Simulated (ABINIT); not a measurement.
A self-consistent single point of MgO (I4mm, 2 atoms in the cell) with ABINIT.

Computed with PBE, PAW (JTH v2.0 PBE PAW) (plane waves; ABINIT).

The change in words: lattice scaled by 0.98; ngkpt: 6 6 6 → 8 8 8. Reference geometry:
```
MgO
1.0
    0.00000     2.09869     2.09869
    2.09869     0.00000     2.09869
    2.09869     2.09869     0.00000
Mg O
1 1
Direct
  0.01191   0.01191   0.98809
  0.50000   0.50000   0.50000
```

Reference input (self-consistent single point, DFT, PBE, plane waves, PAW (JTH v2.0 PBE PAW)): pseudos = [Mg.GGA_PBE-JTH.xml, O.GGA_PBE-JTH.xml]; ecut = 48 Ry; pawecutdg = 96 Ry; pawxcdev = 0; ixc = 11; occopt = 3; tsmear = 0.00073499 Ha; ngkpt = 6 6 6; nshiftk = 1; shiftk = 0 0 0; potentials = JTH v2.0 PBE PAW; nband = 13. This run's input differs from it in these lines:

```diff
@@ -5,5 +5,5 @@
 rprim
-         0.0000000000    2.0986850000    2.0986850000
-         2.0986850000   -0.0000000000    2.0986850000
-         2.0986850000    2.0986850000   -0.0000000000
+        -0.0000000000    2.0567110000    2.0567110000
+         2.0567110000   -0.0000000000    2.0567110000
+         2.0567110000    2.0567110000   -0.0000000000
 natom 2
@@ -23,3 +23,3 @@
 kptopt 1
-ngkpt 6 6 6
+ngkpt 8 8 8
 nshiftk 1
```

Output (repeated stretches shortened):

```
--- !BeginCycle
solver: {iscf: 17, nstep: 80, nline: 4, wfoptalg: 10, }
tolerances: {tolvrs: 1.00E-10, }
...

     iter   Etot(hartree)      deltaE(h)  residm     nres2
 ETOT  1  -77.957589435748    -7.796E+01 1.652E+01 1.649E+01
 ETOT  2  -79.854109948895    -1.897E+00 2.147E-02 4.685E+00
 ETOT  3  -79.840941332835     1.317E-02 1.779E-02 1.170E+00
 ETOT  4  -79.840142268834     7.991E-04 8.442E-03 2.777E-02
 ETOT  5  -79.840281335868    -1.391E-04 6.275E-04 4.420E-03
   [... 4 lines left out ...]
 ETOT 10  -79.840281058117     1.176E-09 8.026E-05 1.640E-07
 ETOT 11  -79.840281057963     1.539E-10 4.849E-05 3.328E-09
 ETOT 12  -79.840281057969    -5.983E-12 2.754E-05 4.783E-10
 ETOT 13  -79.840281057969    -3.979E-13 7.164E-06 6.779E-11
 At SCF step   13       nres2   =  6.78E-11 < tolvrs=  1.00E-10 =>converged.

 Cartesian components of stress tensor (hartree/bohr^3)
  sigma(1 1)= -6.23799764E-04  sigma(3 2)=  0.00000000E+00
  sigma(2 2)= -6.23799764E-04  sigma(3 1)=  0.00000000E+00
  sigma(3 3)= -6.62977957E-04  sigma(2 1)=  0.00000000E+00

 ----iterations are completed or convergence reached----

 reduced coordinates (array xred) for    2 atoms
       0.011912000000      0.011912000000      0.988088000000
       0.500000000000      0.500000000000      0.500000000000
 cartesian forces (eV/Angstrom) at end:
    1      0.00000000000000     0.00000000000000    -0.37227078759205
    2     -0.00000000000000    -0.00000000000000     0.37227078759205
 frms,max,avg= 2.1493064E-01 3.7227079E-01   0.000E+00  0.000E+00  2.043E-04 e/A
   [... lines left out ...]
 Fermi (or HOMO) energy (hartree) =   0.32230   Average Vxc (hartree)=  -0.40863
 Fermi (or HOMO) energy (eV) =   8.77011   Average Vxc (eV)= -11.11929
   [... lines left out ...]
'-kT*entropy'       :  5.01759553343241E-16
total_energy        : -7.98402816344295E+01
total_energy_eV     : -2.17256455104497E+03
...

-Cartesian components of stress tensor (GPa)         [Pressure=  1.8737E+01 GPa]
- sigma(1 1)= -1.83528196E+01  sigma(3 2)=  0.00000000E+00
- sigma(2 2)= -1.83528196E+01  sigma(3 1)=  0.00000000E+00
- sigma(3 3)= -1.95054816E+01  sigma(2 1)=  0.00000000E+00

 Calculation completed.
```

The run converged in 13 iterations. Against the reference run the free energy rises by 43.2 meV/atom, the pressure goes from 6.74 to 18.74 GPa, the largest force goes from 0.292 to 0.372 eV/Å and the gap on the mesh goes from 4.831 to 5.451 eV.

The starting cell has typed, rounded lattice constants, without a prior relaxation at this level. Its lattice was rescaled by up to half a per cent. One atom was moved a little off its site on purpose. For this run, on top of that: lattice scaled by 0.98. With a pressure of about 19 GPa the cell is away from its equilibrium volume at this level.
